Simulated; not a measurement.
Structure of molten gallium oxide (Ga20O30) (periodic cell): The frame is taken from the liquid, at a set temperature of 2400 K (mean kinetic temperature of the stretch 2556 K), run with the CHGNet potential and a short-range wall. O atoms were pushed apart under 1.9 Å during the dynamics, to hinder bonds among them. The volume is set by the preparation, not predicted. It is a model cell: composition and starting density were chosen by hand, and all elements were melted together. The stretch lasted under a few ps.

```
CELL_PARAMETERS angstrom
      8.73821     0.00000     0.00000
      0.00000     8.73821     0.00000
      0.00000     0.00000     8.73821
ATOMIC_POSITIONS crystal
  Ga 0.63008 0.14048 0.03734
  Ga 0.81739 0.72182 0.68407
  Ga 0.13950 0.82219 0.46984
  Ga 0.02465 0.18431 0.28726
  Ga 0.71721 0.56077 0.03586
  Ga 0.45913 0.59874 0.74788
  Ga 0.76310 0.37393 0.75694
  Ga 0.14339 0.65390 0.92800
  Ga 0.93793 0.91263 0.08375
  Ga 0.41881 0.17577 0.76716
  Ga 0.34990 0.35791 0.13356
  Ga 0.79402 0.69521 0.34347
  Ga 0.31903 0.44201 0.49427
  Ga 0.25978 0.94168 0.83948
  Ga 0.00938 0.12471 0.66119
  Ga 0.69941 0.96142 0.83364
  Ga 0.47668 0.70273 0.37492
  Ga 0.72769 0.03580 0.42332
  Ga 0.42533 0.07306 0.32439
  Ga 0.05720 0.29148 0.95405
  O  0.51436 0.11799 0.50865
  O  0.83628 0.19851 0.47540
  O  0.62470 0.61916 0.25414
  O  0.64614 0.20891 0.80106
  O  0.62965 0.67686 0.86931
  O  0.30866 0.54212 0.31516
  O  0.86883 0.72532 0.14356
  O  0.99406 0.93551 0.30161
  O  0.12570 0.88103 0.98015
  O  0.96830 0.61936 0.81504
  O  0.08000 0.31544 0.43964
  O  0.24335 0.15180 0.84908
  O  0.61879 0.13735 0.23451
  O  0.94868 0.69679 0.50297
  O  0.83026 0.37235 0.98475
  O  0.36729 0.39243 0.69117
  O  0.46895 0.00251 0.88355
  O  0.30416 0.87997 0.36704
  O  0.27414 0.21384 0.25056
  O  0.18755 0.44484 0.04108
  O  0.56351 0.35441 0.03871
  O  0.15049 0.98098 0.60485
  O  0.66823 0.86033 0.40709
  O  0.98478 0.29435 0.76952
  O  0.82847 0.92022 0.67404
  O  0.97119 0.13344 0.10506
  O  0.70245 0.93446 0.03762
  O  0.33940 0.73099 0.84076
  O  0.34042 0.66353 0.55558
  O  0.67688 0.50664 0.65001
```

These are PBE, scalar-relativistic without spin-orbit coupling (plane waves to 420 eV, PAW) values and carry that method's errors. Sampling: one k-point at (1/4, 1/4, 1/4); Fermi-Dirac width 0.1 eV; no spin polarisation.

### Question
What static pressure (without the ions' kinetic part) does the frame have on this sampling and cutoff?

### Answer
1.59 GPa

### Question
Give the forces on the atoms.

### Answer

| atom | Fx | Fy | Fz |
|---|---|---|---|
| Ga1 | -0.08 | 2.90 | -0.94 |
| Ga2 | 1.94 | -5.88 | 0.59 |
| Ga3 | -2.45 | -0.54 | -1.31 |
| Ga4 | 1.19 | -0.29 | 4.64 |
| Ga5 | 0.61 | -0.26 | 0.55 |
| Ga6 | 1.56 | -1.62 | -1.61 |
| Ga7 | 3.38 | -2.21 | 2.79 |
| Ga8 | -0.37 | -0.12 | -0.35 |
| Ga9 | 0.59 | 0.63 | 2.38 |
| Ga10 | 4.71 | 3.24 | -4.13 |
| Ga11 | 3.01 | 2.41 | 0.39 |
| Ga12 | 3.16 | 1.48 | -0.15 |
| Ga13 | -2.78 | -0.86 | -0.40 |
| Ga14 | 0.82 | -1.37 | -0.70 |
| Ga15 | -0.32 | 0.42 | -4.21 |
| Ga16 | -2.48 | -0.08 | -1.29 |
| Ga17 | -3.61 | 1.15 | -0.02 |
| Ga18 | 0.39 | 6.33 | 0.67 |
| Ga19 | -1.40 | 0.09 | 1.11 |
| Ga20 | -0.39 | 0.21 | 3.14 |
| O21 | -0.56 | -0.02 | 1.53 |
| O22 | 1.39 | -1.05 | 1.16 |
| O23 | -0.55 | -1.87 | -0.70 |
| O24 | -0.26 | -2.87 | 0.22 |
| O25 | 0.76 | 0.54 | 0.19 |
| O26 | 1.81 | -1.02 | -2.29 |
| O27 | -0.21 | -3.16 | -0.79 |
| O28 | 0.15 | 1.08 | 1.11 |
| O29 | -1.56 | -1.91 | 0.68 |
| O30 | 0.01 | 0.60 | 0.22 |
| O31 | 1.50 | 0.30 | 0.95 |
| O32 | -4.72 | 1.13 | 1.70 |
| O33 | -1.07 | -1.05 | 2.96 |
| O34 | -0.51 | -0.46 | -0.60 |
| O35 | -0.07 | 1.89 | -0.07 |
| O36 | 0.78 | -0.13 | 0.84 |
| O37 | 1.49 | -0.75 | -0.43 |
| O38 | 4.01 | 0.24 | -2.48 |
| O39 | 0.61 | -2.34 | 0.12 |
| O40 | -1.79 | 1.17 | -2.25 |
| O41 | -3.64 | 0.95 | 0.72 |
| O42 | 0.13 | 0.38 | 2.73 |
| O43 | -2.53 | -6.56 | 0.00 |
| O44 | -1.58 | -0.34 | -2.95 |
| O45 | -0.65 | 3.25 | 1.30 |
| O46 | -0.14 | 1.22 | -4.42 |
| O47 | 2.51 | 0.88 | -0.68 |
| O48 | -3.51 | 0.52 | 2.11 |
| O49 | 1.93 | -0.18 | 1.02 |
| O50 | -1.21 | 3.94 | -3.02 |
(forces in eV/Å)
